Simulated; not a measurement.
CsCl-type CoAl, treated with rVV10 (plane waves, PAW).

Settings: plane-wave cutoff 520 eV, 20×20×20 k mesh, Fermi–Dirac smearing 0.05 eV, no spin polarisation, scalar-relativistic PAW data made under PBE.

Computed at the level's own relaxed cell.

Problem. What does this level give for the equilibrium volume per atom, bulk modulus, lattice constant a and pressure derivative B′ of the bulk modulus?

Solution. 
- equilibrium volume per atom: 11.67 Å³/atom
- bulk modulus: 179 GPa
- lattice constant a: 2.858 Å
- pressure derivative B′ of the bulk modulus: 4.3

The run finds no gap.

Measured, for comparison: equilibrium volume per atom 11.71 Å³/atom, bulk modulus 162 GPa, lattice constant a 2.861 Å (room temperature, no zero-point or thermal correction; as tabulated in Yamada et al. (2019), arXiv:1910.09660). Computed (rounded) less measured: equilibrium volume per atom -0.3 %, bulk modulus +10 %, lattice constant a -0.1 %. A static lattice is as a rule a little smaller and stiffer than an uncorrected measurement, and this effect can be as large as the small difference in volume seen here, so that difference doesn't show whether the level itself gives too small or too large a cell.

Static lattice: no zero-point or thermal effects.

Cost on a shared machine: roughly 50 core-seconds.
